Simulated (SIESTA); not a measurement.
A short convergence ladder for TaS2 (P-3m1, 3 atoms in the cell)

```
TaS2
1.0
    3.39301     0.00000     0.00000
   -1.69650     2.93843     0.00000
    0.00000     0.00000     6.18648
Ta S
1 2
Direct
  0.00000   0.00000   0.00000
  0.66667   0.33333   0.75428
  0.33333   0.66667   0.24572
```

Base method: SIESTA with GGA PBEsol, numerical atomic orbitals DZP, PseudoDojo PBEsol standard norm-conserving potentials (rewritten from UPF to PSML).

Base settings: XC.functional = GGA; XC.authors = PBEsol; potentials = PseudoDojo PBEsol standard; PAO.BasisSize = DZP; PAO.EnergyShift = 0.01 Ry; MeshCutoff = 300 Ry; kgrid.MonkhorstPack = 8 8 4; OccupationFunction = MP; OccupationMPOrder = 0; ElectronicTemperature = 0.1 eV.

Core times come from one kind of shared machine, to one figure; runs under 30 s give none.

**The force threshold of a relaxation**

On TaS2 (P3m1, 3 atoms in the cell): one atom moved by 0.15 angstrom.

In this ladder: MD.TypeOfRun = CG; MD.Steps = 40.

The mesh stays at the base's, so the ladder's end is converged at best in this setting alone.

Only quantities that move along the ladder and can be compared are tabulated.

```tsv
MD.MaxForceTol	free energy less the last step's (meV/atom)	largest force left (eV/Å)	relaxation steps	core time / last (rough)
0.2 eV/Ang	0.14	0.0832	4	0.5
0.1 eV/Ang	0.14	0.0832	4	0.4
0.05 eV/Ang	0.01	0.0244	6	0.9
0.03 eV/Ang	0.01	0.0244	6	0.6
0.02 eV/Ang	0.00	0.0066	8	1.0
0.01 eV/Ang	0.00	0.0066	8	0.7
0.005 eV/Ang	0.00	0.0039	9	0.8
0.002 eV/Ang	0.00	0.0005	10	1
0.001 eV/Ang	0.00	0.0005	10	1
```

Coarsest MD.MaxForceTol that holds the largest force left within 0.01 eV/Å of the last step, with all finer ones: 0.02 eV/Ang; the step before is off by 0.024 eV/Å.

Coarsest MD.MaxForceTol that holds the free energy within 0.05 meV/atom of the last step, with all finer ones: 0.05 eV/Ang; the step before is off by 0.14 meV/atom.

On the base run: the starting cell comes from a database of computed structures (which also holds hypothetical and non-ambient phases and stackings), without a prior relaxation at this level. Its lattice was rescaled by up to half a per cent. Spin polarisation is off; with an odd number of electrons in the cell that forces a metal, and a magnetic state may lie lower. Values carry the incompleteness of an atom-centred basis. In the base run, with a pressure of about -5 GPa the cell is away from its equilibrium volume at this level.
